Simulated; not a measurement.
Consider GaSe in the beta-GaS type structure (space group P6_3/mmc, No. 194; a = 3.769 Å, c = 15.960 Å; layered, stacked along the Cartesian z axis).

Levels (PAW): PBE-D3(BJ) (420 eV, no spin-orbit coupling); r2SCAN (500 eV, no spin-orbit coupling); HSE06 (420 eV, scalar-relativistic without spin-orbit coupling); PBE+SOC (420 eV, spin-orbit coupling included).

One geometry, relaxed with PBE-D3(BJ), under each level:

The valence-band top lists the three highest levels at Γ (Kramers pairs under SOC), from the VBM.

| level | band gap | lowest conduction level above the VBM at special points | valence-band top at Γ | electron mass | hole mass |
|---|---|---|---|---|---|
| PBE-D3(BJ) | 0.87 eV | Γ 0.87 eV; M 1.02 eV; L 1.37 eV; K 1.43 eV | 0.00, -1.20, -1.20 eV | 0.095 mₑ along c, 0.12 mₑ across (at Γ) | 0.082 mₑ along c, 1.5 mₑ across (at Γ) |
| r2SCAN | [?] | [?] | – | – | – |
| HSE06 | 1.74 eV | Γ 1.74 eV; M 1.81 eV; L 2.09 eV | – | – | – |
| PBE+SOC | 0.84 eV | Γ 0.84 eV; M 0.99 eV; L 1.34 eV; K 1.40 eV | 0.00, -1.08, -1.21 eV | 0.094 mₑ along c, 0.12 mₑ across (at Γ) | 0.082 mₑ along c, 1.0 mₑ across (at Γ) |

Give the withheld r2SCAN results.


- r2SCAN, band gap: 1.36 eV
- r2SCAN, lowest conduction level above the VBM at special points: Γ 1.37 eV; M 1.36 eV; L 1.69 eV; K 1.65 eV

Single points use the geometry relaxed with PBE-D3(BJ). The spin-orbit shifts are approximate. Masses are band curvatures over ±0.01 Å⁻¹ around the edge. Whether these cells are dynamically stable was not tested.
